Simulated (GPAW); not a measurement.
**A self-consistent single point of CoSi (P2_13, 8 atoms in the cell) with GPAW**

Level of theory: PBE, GPAW PAW datasets PBE (gpaw-data 1.0.1) (plane waves; GPAW).

This input was run:

```python
from ase import Atoms
from ase.units import GPa
from gpaw import GPAW, PW

atoms = Atoms(['Co', 'Co', 'Co', 'Co', 'Si', 'Si', 'Si', 'Si'],
              cell=[[4.440977, 0.000000, 0.000000],
                    [0.000000, 4.440977, 0.000000],
                    [0.000000, 0.000000, 4.440977]],
              scaled_positions=[[0.854100, 0.645900, 0.354100],
                                [0.645900, 0.354100, 0.854100],
                                [0.354100, 0.854100, 0.645900],
                                [0.145900, 0.145900, 0.145900],
                                [0.156540, 0.343460, 0.656540],
                                [0.343460, 0.656540, 0.156540],
                                [0.656540, 0.156540, 0.343460],
                                [0.843460, 0.843460, 0.843460]],
              pbc=True)

calc = GPAW(mode=PW(850),
            xc='PBE',
            kpts=(9, 9, 9),
            occupations={'name': 'methfessel-paxton', 'width': 0.1, 'order': 0},
            nbands=-12,
            symmetry={'symmorphic': False, 'tolerance': 0.0005},
            maxiter=150)

atoms.calc = calc

energy = atoms.get_potential_energy()
print('Energy (eV):', round(energy, 6))
forces = atoms.get_forces()
print('Forces (eV/Ang):')
print(forces.round(5))
stress = atoms.get_stress()
print('Stress (GPa, Voigt):', (stress / GPa).round(4))
```

Log, with long lists cut:

```
Input parameters:
  kpts: [9 9 9]
  maxiter: 150
  mode: {ecut: 850.0,
         name: pw}
  nbands: -12
  occupations: {name: methfessel-paxton,
                order: 0,
                width: 0.1}
  symmetry: {symmorphic: False,
             tolerance: 0.0005}
  xc: PBE

species:
  Co:
    name: Cobalt
    Z: 27.0
    valence: 9
    core: 18
    charge: 0.0
    file: Co.PBE.gz

    # Using partial waves for Co as LCAO basis

  Si:
    name: Silicon
    Z: 14.0
    valence: 4
    core: 10
    charge: 0.0
    file: Si.PBE.gz

    # Using partial waves for Si as LCAO basis

Reference energy: -183156.216624  # eV

Spin-paired calculation

Convergence criteria:
 Maximum [total energy] change in last 3 cyles: 0.0005 eV / valence electron
 Maximum integral of absolute [dens]ity change: 0.0001 electrons / valence electron
 Maximum integral of absolute [eigenst]ate change: 4e-08 eV^2 / valence electron
 Maximum number of scf [iter]ations: 150

Symmetries present (total): 12
Symmetries with fractional translations: 9
729 k-points: 9 x 9 x 9 Monkhorst-Pack grid
45 k-points in the irreducible part of the Brillouin zone
       k-points in crystal coordinates                weights
   0:     0.00000000    0.00000000    0.00000000          1/729
   1:     0.11111111    0.00000000    0.00000000          6/729
   2:     0.11111111    0.11111111    0.00000000         12/729
   [... 7 lines left out ...]
          ...
  44:     0.44444444    0.44444444    0.44444444          8/729

Wave functions: Plane wave expansion
  Cutoff energy: 850.000 eV
  Number of coefficients (min, max): 4887, 4954
  Pulay-stress correction: 0.000000 eV/Ang^3 (de/decut=0.000000)

Occupation numbers: Methfessel-Paxton:
  width: 0.1000  # eV
  order: 0

Eigensolver

Densities:
  Coarse grid: 30*30*30 grid
  Fine grid: 60*60*60 grid
  Total Charge: 0.000000

Density mixing:
  Method: separate
  Backend: pulay
  Linear mixing parameter: 0.05
  old densities: 5
  Damping of long wavelength oscillations: 50

Hamiltonian:
  XC and Coulomb potentials evaluated on a 60*60*60 grid
  External potential:
    NoExternalPotential

XC parameters: PBE with 2 nearest neighbor stencil

Number of atoms: 8
Number of atomic orbitals: 52
Number of bands in calculation: 38
Number of valence electrons: 52
Bands to converge: occupied

Density initialized from atomic densities
  38 bands from LCAO basis set

Atomic positions and initial magnetic moments

Positions:
   0 Co     3.793038    2.868427    1.572550    ( 0.0000,  0.0000,  0.0000)
   1 Co     2.868427    1.572550    3.793038    ( 0.0000,  0.0000,  0.0000)
   2 Co     1.572550    3.793038    2.868427    ( 0.0000,  0.0000,  0.0000)
   3 Co     0.647939    0.647939    0.647939    ( 0.0000,  0.0000,  0.0000)
   4 Si     0.695191    1.525298    2.915679    ( 0.0000,  0.0000,  0.0000)
   5 Si     1.525298    2.915679    0.695191    ( 0.0000,  0.0000,  0.0000)
   6 Si     2.915679    0.695191    1.525298    ( 0.0000,  0.0000,  0.0000)
   7 Si     3.745786    3.745786    3.745786    ( 0.0000,  0.0000,  0.0000)

Unit cell:
           periodic     x           y           z      points  spacing
  1. axis:    yes    4.440977    0.000000    0.000000    30     0.1480
  2. axis:    yes    0.000000    4.440977    0.000000    30     0.1480
  3. axis:    yes    0.000000    0.000000    4.440977    30     0.1480

  Lengths:   4.440977   4.440977   4.440977
  Angles:   90.000000  90.000000  90.000000

Effective grid spacing dv^(1/3) = 0.1480

     iter     time        total  log10-change:
                         energy   eigst   dens
iter:   1 --:--:--   -60.161898
iter:   2 --:--:--   -59.950205   -0.21  -1.20
iter:   3 --:--:--   -59.623897   -0.78  -1.24
iter:   4 --:--:--   -59.907584   -0.88  -1.33
iter:   5 --:--:--   -59.997968   -0.81  -1.52
iter:   6 --:--:--   -59.638164   -2.38  -1.65
iter:   7 --:--:--   -59.496649   -1.62  -1.84
iter:   8 --:--:--   -59.498069   -2.75  -2.51
iter:   9 --:--:--   -59.489773c  -3.02  -2.49
iter:  10 --:--:--   -59.489451c  -4.54  -3.04
iter:  11 --:--:--   -59.489470c  -5.10  -3.61
iter:  12 --:--:--   -59.489442c  -5.79  -3.69
iter:  13 --:--:--   -59.489436c  -5.88  -3.81
iter:  14 --:--:--   -59.489437c  -6.15  -4.01c
iter:  15 --:--:--   -59.489435c  -7.14  -4.20c
iter:  16 --:--:--   -59.489434c  -6.85  -4.26c
iter:  17 --:--:--   -59.489434c  -7.52c -4.68c

Converged after 17 iterations.

Dipole moment: (-0.000000, 0.000000, 0.000000) |e|*Ang

Energy contributions relative to reference atoms: (reference = -183156.216624)

Kinetic:        +65.241454
Potential:      -47.503859
External:        +0.000000
XC:             -76.929495
Entropy (-ST):   -0.006557
Local:           -0.294255
SIC:             +0.000000
--------------------------
Free energy:    -59.492713
Extrapolated:   -59.489434

Showing only first 2 kpts
 Kpt  Band  Eigenvalues  Occupancy
  0    24     11.73185    1.16331
  0    25     11.73185    1.16331
  0    26     11.73185    1.16331
  0    27     14.20454    0.00000

  1    24     11.56717    1.98876
  1    25     11.69477    1.53491
  1    26     11.98058    0.00093
  1    27     13.76822    0.00000

Fermi level: 11.74642

No gap
No difference between direct/indirect transitions
Energy (eV): -59.489434

Forces in eV/Ang:
  0 Co    0.02310   -0.02310    0.02310
  1 Co   -0.02310    0.02310    0.02310
  2 Co    0.02310    0.02310   -0.02310
  3 Co   -0.02310   -0.02310   -0.02310
  4 Si    0.01431   -0.01431    0.01431
  5 Si   -0.01431    0.01431    0.01431
  6 Si    0.01431    0.01431   -0.01431
  7 Si   -0.01431   -0.01431   -0.01431

Stress tensor:
     0.000570     0.000000     0.000000
     0.000000     0.000570     0.000000
     0.000000     0.000000     0.000570
Stress (GPa, Voigt): [0.0913 0.0913 0.0913 0.     0.     0.    ]
```

The run converged in 17 iterations. GPAW prints stress with tension positive.

The starting cell comes from a database of computed structures (which also holds hypothetical and non-ambient phases and stackings), without a prior relaxation at this level. Its lattice was rescaled by a random factor within 2.5 % of one. Spin polarisation is off.
